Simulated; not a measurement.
Base system: Ni₃Si in the Cu3Au type structure (space group Pm-3m, No. 221; a = 3.462 Å; not spin-polarised; relaxed with 0.1 eV smearing). Axes: x, y, z lie along the cube axes.

Computed with PBEsol (PAW, without spin-orbit coupling).

One thing is altered: uniaxial strain ε_xx = +4.48 %, all other strain components held at zero; the atoms relax in the strained cell.

Problem. Predict the new stress.

Solution. The stress (xx, yy, zz, yz, xz, xy; compression positive) amounts to (-14.4, -6.7, -6.7, 0.0, 0.0, 0.0) GPa.

Stability against distortions was not tested. Seeded moments were not kept for the base. All final runs are without spin polarisation.
